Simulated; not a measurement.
Subject: the energy of configuration A over configuration B. The value is E(A) − E(B).

Cell A: a slab of Ti (hcp, P6₃/mmc) cut along (0001), 37 atoms, hexagonal cell of 8.82 Å (67.4 Å²), symmetry P3m1 within 0.02 Å, 8.9 Å thick under 16 Å of vacuum, in-plane vectors held at the crystal's; planes from bottom to top: Ti9 × 4 | Ag, its two faces unlike (dipole correction applied); added, foreign or displaced atoms, above the top plane: Ag bound to 3 Ti at 2.76 Å; spin state with PBE: run without spin, k-point mesh 5×5×1.
```
AgTi36
1.0
    8.81956     0.00000     0.00000
   -4.40978     7.63796     0.00000
    0.00000     0.00000    25.08245
Ti Ag
36 1
Cartesian
  0.00282   0.00111   8.12296
  0.00351   1.69935  10.28579
  0.00698  -0.01833  12.71480
 -0.01365   1.68944  14.87337
  7.35200   2.54788   8.12296
 -1.47000   4.24336  10.29130
  7.33725   2.56120  12.71480
 -1.46961   4.24313  14.92750
  5.87971   5.09198   8.12775
 -2.93985   6.78922  10.29130
  5.87971   5.09198  12.73783
 -2.93985   6.78967  14.92750
  2.93704   0.00111   8.12296
  2.93635   1.69935  10.28579
  2.93287  -0.01833  12.71480
  2.95351   1.68944  14.87337
  1.46993   2.54599   8.11457
  1.46993   4.23927  10.28579
  1.46993   2.54599  12.70287
  1.46993   4.25908  14.87337
 -0.00045   5.08898   8.12296
  0.00594   6.79273  10.28136
 -0.01937   5.09509  12.71480
 -0.00700   6.78526  14.90446
  5.87971   0.00000   8.11262
  5.87971   1.69046  10.28136
  5.87971   0.00000  12.74992
  5.87971   1.70541  14.90446
  4.40741   2.54788   8.12296
  4.40985   4.24336  10.29130
  4.42216   2.56120  12.71480
  4.40946   4.24313  14.92750
  2.94030   5.08898   8.12296
  2.93391   6.79273  10.28136
  2.95922   5.09509  12.71480
  2.94686   6.78526  14.90446
  1.46993   2.54599  17.04168
```

Cell B: a slab of Ti (hcp, P6₃/mmc) cut along (0001), 37 atoms, hexagonal cell of 8.82 Å (67.4 Å²), symmetry P3m1 within 0.02 Å, 8.9 Å thick under 16 Å of vacuum, in-plane vectors held at the crystal's; planes from bottom to top: Ti9 × 4 | Ag, its two faces unlike (dipole correction applied); added, foreign or displaced atoms, above the top plane: Ag bound to 3 Ti at 2.76 Å; spin state with PBE: run without spin, k-point mesh 5×5×1.
```
CELL_PARAMETERS angstrom
      8.81956     0.00000     0.00000
     -4.40978     7.63796     0.00000
      0.00000     0.00000    25.08245
ATOMIC_POSITIONS crystal
  Ti 0.99986 0.00014 0.32398
  Ti 0.11120 0.22226 0.41057
  Ti 0.00002 0.99998 0.50869
  Ti 0.11182 0.22258 0.59576
  Ti 0.99986 0.33305 0.32398
  Ti 0.11076 0.55485 0.40984
  Ti 0.00002 0.33337 0.50869
  Ti 0.11258 0.55849 0.59391
  Ti 0.99992 0.66663 0.32364
  Ti 0.11076 0.88924 0.40984
  Ti 0.00306 0.66819 0.50562
  Ti 0.11258 0.88742 0.59391
  Ti 0.33337 0.00008 0.32364
  Ti 0.44475 0.22283 0.40996
  Ti 0.33181 0.99694 0.50562
  Ti 0.44176 0.21686 0.59279
  Ti 0.33297 0.33315 0.32379
  Ti 0.44475 0.55525 0.40996
  Ti 0.33168 0.33251 0.50726
  Ti 0.44176 0.55824 0.59279
  Ti 0.33337 0.66663 0.32364
  Ti 0.44515 0.88924 0.40984
  Ti 0.33181 0.66819 0.50562
  Ti 0.44151 0.88742 0.59391
  Ti 0.66695 0.00014 0.32398
  Ti 0.77774 0.22226 0.41057
  Ti 0.66663 0.99998 0.50869
  Ti 0.77742 0.22258 0.59576
  Ti 0.66685 0.33315 0.32379
  Ti 0.77717 0.55525 0.40996
  Ti 0.66749 0.33251 0.50726
  Ti 0.78314 0.55824 0.59279
  Ti 0.66685 0.66703 0.32379
  Ti 0.77774 0.88880 0.41057
  Ti 0.66749 0.66832 0.50726
  Ti 0.77742 0.88818 0.59576
  Ag 0.55556 0.44444 0.67808
```

Computed with an electronic-structure code (plane waves, PAW), the program's default PAW set, cutoff 420 eV, 500 eV for r2SCAN. The structures are at rest with PBE, within the held lattices; other levels are single points on them. Neutral cells; Fermi-Dirac smearing of at most 0.10 eV in the solids, energies taken to zero width. The lattices are those relaxed with PBE, so at other levels the solids can be strained, which adds to the spread. Larger cells are relaxed from a start prepared with the learned potential CHGNet, on a coarser mesh till forces fall under 0.03 eV/Å, which some starts already meet. A dispersion term (D3(BJ), or D4 for r2SCAN) was computed beside these levels and is taken off wherever the name lacks it. The PAW files were made for PBE and serve at the other functionals too. Space groups of crystals are read within 0.01 Å. No zero-point or thermal terms. Cells are local rest points, mostly with their start's symmetry. No correction for cell size. Cell A has symmetry P3m1 within 0.02 Å and got no random move, so less symmetric positions, which may lie lower, weren't tried. Cell B has symmetry P3m1 within 0.02 Å and got no random move, so less symmetric positions, which may lie lower, weren't tried.

Estimate the value that r2SCAN returns for this input.

0.04 eV for A less B, too close to call.

List the value at the remaining levels and say how far they part.


```csv
Level,value (eV),less r2SCAN
PBE,0.04,0.00
```

The levels shown span only 0.00 eV, too little to tell them apart.

The program is an electronic-structure code.
